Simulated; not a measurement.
wurtzite AlN(10-10), 3 double layers, surface cell 9.3 x 10.0 Å, 1x1x1 k points. The numbers are results of PBE-D3(BJ) (plane waves to 420 eV, PAW), not measurements. The slab states were run without spin polarisation. Saddle heights at 0 K without zero-point terms (NEB or saddle search) between ends relaxed from single starting guesses; cell and mesh not converged. The saddle order is not shown.

Competing steps from one state:

A. CH4 dissociates at its C-H bond, C on Al and H on N (to an N site 3.2 Å from the first)
B. CH4 dissociates at its C-H bond, C on Al and H on N (to an N site 1.8 Å from the first)

Problem. Order them by reaction energy (lowest first) at the level PBE-D3(BJ).

Solution. B (-1.06 eV), A (-0.66 eV)
